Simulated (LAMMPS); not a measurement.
Molecular dynamics of a melt made from Cu (fcc), 4000 atoms, at 1900 K and 0 GPa, brought to that temperature within a few picoseconds.

Level of theory: classical MD, pair style eam/alloy, file CuNi.eam.alloy (LAMMPS).

Task: Give the self-diffusion coefficient of Cu (not corrected for cell size; error set to 5 % at least), the first peak of g(r), the enthalpy per atom as this potential yields it.

Result: self-diffusion coefficient of Cu (not corrected for cell size; error set to 5 % at least): (7.4 ± 0.4) × 10^-5 cm²/s; first peak of g(r): 2.47 Å, height 2.4; enthalpy per atom: -2.8676 ± 0.0003 eV.
